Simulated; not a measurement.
Cu on the 1x1 (110) surface of bcc W, one in a 2x2 cell, energies for each (28.7 Å²). Energies are against an atom of fcc Cu, without zero-point or thermal terms; each row is named by its start.

Level of theory: PBE (plane waves to 420 eV, PAW).

Slab: 17 atoms with the Cu, 6.6 Å thick at the start under the adsorbate (thin: gaps and levels are the slab's own); k 6x6x1, smearing 0.1 eV, dipole-corrected; 8 atoms held, the rest relaxed; each run with such symmetry as its start has; no spin, no spin-orbit, no U, no dispersion correction.

A negative adsorption energy means that the adsorbate is more stable on the surface than in its reference. Heights count from the host atoms within 0.3 Å of the top one. "Bonded to" counts W atoms within a loose distance cutoff, not true bonds: on the top site only the W underneath is a close neighbour, and on the short bridge only the two W atoms it spans.

```json
[
 {"starting site": "top W", "E_ads (eV)": "0.94", "height (Å)": "2.34", "nearest host atom (Å)": "W 2.37", "bonded to": "5 W", "Δ work function (eV)": "-0.97", "lateral drift (Å)": "0.0"},
 {"starting site": "hollow W-W-W", "E_ads (eV)": "0.09", "height (Å)": "1.87", "nearest host atom (Å)": "W 2.52", "bonded to": "4 W", "Δ work function (eV)": "-0.75", "lateral drift (Å)": "0.6"},
 {"starting site": "bridge W-W (span 2.8 Å)", "E_ads (eV)": "0.38", "height (Å)": "2.08", "nearest host atom (Å)": "W 2.51", "bonded to": "4 W", "Δ work function (eV)": "-0.93", "lateral drift (Å)": "0.0"},
 {"starting site": "bridge W-W (span 3.2 Å)", "E_ads (eV)": "0.09", "height (Å)": "1.87", "nearest host atom (Å)": "W 2.52", "bonded to": "4 W", "Δ work function (eV)": "-0.75", "lateral drift (Å)": "0.0"}
]
```
